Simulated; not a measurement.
**Carrier doping in KTaO3**

Consider KTaO3 in the cubic perovskite structure (space group Pm-3m, No. 221; a = 3.9893 Å).

Carriers are added at fixed cell with a uniform background; the Fermi–Dirac width is that of 300 K, on a Γ-centred 12×12×12 k-mesh.

Method: r2SCAN, PAW, 500 eV (no spin-orbit coupling), earlier PAW set.

Notes on the quantities. Fermi level from band edge: Fermi level relative to the doped band's edge (positive inside the band; to 0.05 eV).

```csv
electron density (10^21 cm⁻³),Fermi level from band edge (eV)
2,0.30
5,?
7,0.80
10,0.90
```

Fit E_F = C n^s, fitted as a line in log–log form (a parabolic band gives s = 2/3) to the rows shown and predict the withheld row.

Least squares on the printed values gives C = 0.19 eV, s = 0.71 (largest residual 0.06 eV); this predicts 0.58 eV, and the run gives 0.50 eV, 0.08 lower. At this small width the mesh samples the dispersive conduction bands coarsely, so the uneven steps between rows and a miss of this size can come from the mesh. They are no evidence about the band's shape, and the exponent is rough.

Charged cell with a jellium background: band edges are those of the host's band count, energies are not comparable with the neutral cell, and many-body gap narrowing is missing. Stability against distortions was not tested.
